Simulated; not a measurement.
```
CELL_PARAMETERS angstrom
      4.36992     0.00000     0.00000
      0.00000     4.36992     0.00000
      0.00000     0.00000    35.59609
ATOMIC_POSITIONS crystal
  Zn 0.00000 0.00000 0.00325
  Se 0.50000 0.00000 0.04024
  Zn 0.50000 0.50000 0.07686
  Se 0.00000 0.50000 0.11330
  Zn 0.00000 0.00000 0.14973
  Se 0.50000 0.00000 0.18636
  Zn 0.50000 0.50000 0.22335
  Te 0.00000 0.50000 0.26645
  Zn 0.00000 0.00000 0.30967
  Te 0.50000 0.00000 0.35306
  Zn 0.50000 0.50000 0.39643
  Te 0.00000 0.50000 0.43980
  Zn 0.00000 0.00000 0.48317
  Te 0.50000 0.00000 0.52655
  Zn 0.50000 0.50000 0.56992
  Te 0.00000 0.50000 0.61330
  Zn 0.00000 0.00000 0.65668
  Te 0.50000 0.00000 0.70005
  Zn 0.50000 0.50000 0.74343
  Te 0.00000 0.50000 0.78680
  Zn 0.00000 0.00000 0.83017
  Te 0.50000 0.00000 0.87354
  Zn 0.50000 0.50000 0.91693
  Te 0.00000 0.50000 0.96014
```

All values below come from PBE (plane waves to 420 eV, PAW). Spin–orbit coupling is left out; with elements this heavy it can move edges by tenths of an eV. Its k-point mesh 6×6×1, Fermi–Dirac width 0.01 eV.

Question: This cell holds two materials in layers. Name them, and give its gap.

Answer: A (001) superlattice of 3 double layers of ZnSe and 9 of ZnTe (both in the zinc blende type), in-plane lattice that of ZnTe; the cell holds Zn12Se3Te9.
```
Property                                                              Value
------------------------------------------------------------------  -------
PBE gap of the superlattice over the mesh and listed points off it  0.90 eV
```
